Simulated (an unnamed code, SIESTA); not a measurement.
An unnamed-code input for a self-consistent single point of BaGaSi (P-6m2, 3 atoms in the cell) (DFT, PBEsol, plane waves, PAW files made with PBE):

Unnamed-code input:
```yaml
crystal:
  lattice:
    - [4.283568, 0.000000, 0.000000]
    - [-2.141784, 3.709678, 0.000000]
    - [0.000000, 0.000000, 5.238107]
  atoms:
    - { symbol: Ba, position: [0.000000, 0.000000, 0.000000] }
    - { symbol: Ga, position: [0.333333, 0.666667, 0.500000] }
    - { symbol: Si, position: [0.666667, 0.333333, 0.500000] }
kpoints:
  mp_grid: { grid: [7, 7, 5] }
hamiltonian:
  xc: pbesol
  pseudopotentials: { paw: { folder: ./paw }, kind: paw }
scf:
  occupations: { method: fermi_dirac, width: 0.1 }
output:
  forces: true
  eigenvalues: true
  stress: true
```

Question: Give the SIESTA input for the same structure, mesh, smearing and functional.

Answer: This is the input that was run; spellings and numerical settings could be chosen otherwise.

```
# files in the folder: Ba.psml Ga.psml Si.psml (PseudoDojo PBEsol standard)
SystemName  BaGaSi
SystemLabel BaGaSi

NumberOfAtoms                3
NumberOfSpecies              3
%block ChemicalSpeciesLabel
  1 56 Ba
  2 31 Ga
  3 14 Si
%endblock ChemicalSpeciesLabel
LatticeConstant              1.0 Ang
%block LatticeVectors
     4.283568000    0.000000000    0.000000000
    -2.141784000    3.709678000    0.000000000
     0.000000000    0.000000000    5.238107000
%endblock LatticeVectors
AtomicCoordinatesFormat      Fractional
%block AtomicCoordinatesAndAtomicSpecies
     0.000000000    0.000000000    0.000000000  1
     0.333333000    0.666667000    0.500000000  2
     0.666667000    0.333333000    0.500000000  3
%endblock AtomicCoordinatesAndAtomicSpecies

XC.functional                GGA
XC.authors                   PBEsol
PAO.BasisSize                DZP
PAO.EnergyShift              0.005 Ry
MeshCutoff                   400 Ry
%block kgrid.MonkhorstPack
    7   0   0  0.0
    0   7   0  0.0
    0   0   5  0.0
%endblock kgrid.MonkhorstPack
OccupationFunction           FD
ElectronicTemperature        1160.45 K

MaxSCFIterations             150
SCF.Mixer.Method             Pulay
SCF.Mixer.Weight             0.25
SCF.Mixer.History            6
SCF.DM.Tolerance             1.0E-05
Diag.ParallelOverK           true
WriteForces                  true
```

Basis settings and potentials, where a program has them, do not carry over. This input uses DFT, GGA PBEsol, numerical atomic orbitals DZP, PseudoDojo PBEsol standard norm-conserving potentials (rewritten from UPF to PSML). Both were run: pressure -3.07 GPa in the unnamed code and 1.58 in SIESTA. The unnamed code's pressure is the one without its finite-basis correction.

On SIESTA: the starting cell comes from a database of computed structures (which also holds hypothetical and non-ambient phases and stackings), without a prior relaxation at this level. Its lattice was rescaled by a random factor within 2.5 % of one. Values carry the incompleteness of an atom-centred basis.

On the unnamed code: the starting cell comes from a database of computed structures (which also holds hypothetical and non-ambient phases and stackings), without a prior relaxation at this level. Its lattice was rescaled by a random factor within 2.5 % of one. With a pressure of about -3 GPa the cell is away from its equilibrium volume at this level.
